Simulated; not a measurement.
Fluorite ZrO2 (high-temperature phase): smallest direct gap on the k points sampled by level of theory

No measured value is used here.

| level (code) | value (eV) | cell (Å³/atom) |
|---|---|---|
| LDA | 3.66 | 10.99 |
| PBE | 3.80 | 10.99 |
| PBEsol-D3(BJ) | 3.82 | 10.66 |
| PBE0+SOC | 6.13 | 10.99 |
| Hartree–Fock | 13.94 | 10.99 |

At these levels the smallest gap is indirect and lower: LDA 3.25, PBE 3.36, PBEsol-D3(BJ) 3.37, PBE0+SOC 5.73, Hartree–Fock 13.89 eV. Computed values are for a static lattice. Levels without +SOC have no spin–orbit coupling; where heavier elements are present it shifts gaps, mostly down, and can invert bands.  LDA, PBE, PBEsol-D3(BJ), PBE0+SOC, Hartree–Fock: symmetry holds this phase in the static calculation, where it need not be a minimum. Values are at one published cell, taken from a first-principles study; PBEsol-D3(BJ) at the level's own relaxed cell. Cutoffs and k meshes differ between the levels. The program's density-functional and Hartree–Fock values are scalar-relativistic unless marked +SOC, with PAW data made under PBE.

The program is a code for electronic structure.
